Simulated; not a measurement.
Base system: YN in the rock salt structure (space group Fm-3m, No. 225; a = 4.9060 Å). Axes: x, y, z lie along the cube axes.

Method: PBE (PAW; 420 eV plane waves; no SOC), earlier PAW set.

Base values:

The shortest interatomic distance is 2.453 Å.

Perturbation: biaxial strain +2.37 %, plane normal [110], relaxed out of plane (Cartesian); in-plane vectors clamped, the third vector and the atoms free.

Problem. How does this affect the out-of-plane strain?

Solution. The out-of-plane strain comes out as -1.05 %.

Problem. Predict the new in-plane stress.

Solution. The mean in-plane stress (compression positive) amounts to -7.9 GPa.

Problem. Predict the new shortest interatomic distance.

Solution. The shortest interatomic distance goes up by 0.017 Å (2.453 Å → 2.470 Å).

Problem. What does the calculation give for the energy relative to the base after the change?

Solution. The energy goes up by 18 meV/atom.

A biaxial case was relaxed in a doubled cell and then solved in the primitive one. No phonon test of stability was made.
